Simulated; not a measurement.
SnS2 on HfS2 (HfS2 octahedral (1T); SnS2 octahedral (1T); facing atoms over hollows or bridges; layers strained to one cell), space group P3m1.

```
CELL_PARAMETERS angstrom
      3.61773     0.00000     0.00000
     -1.80887     3.13305     0.00000
      0.00000     0.00000    26.96000
ATOMIC_POSITIONS crystal
  S  0.66667 0.33333 0.31427
  Hf 0.00000 0.00000 0.36849
  S  0.33333 0.66667 0.42270
  S  0.00000 0.00000 0.57450
  Sn 0.66667 0.33333 0.63040
  S  0.33333 0.66667 0.68630
```

Calculation: PBE (plane waves to 420 eV, PAW). The atoms were relaxed in a fixed cell without a dispersion term, which leaves the layers too far apart. No spin–orbit coupling. Its k-point mesh 9×9×1, Fermi–Dirac width 0.01 eV. A dipole correction is on.

Question: List the levels next to the gap at Γ, from the top of the valence band (the table ends after a fixed count of bands, which can cut a degenerate set).

Answer: 
```csv
band,E − E_v (eV)
v4,-0.380
v3,-0.380
v2,0.000
v1,0.000
c1,2.056
c2,2.056
c3,2.215
c4,2.761
```
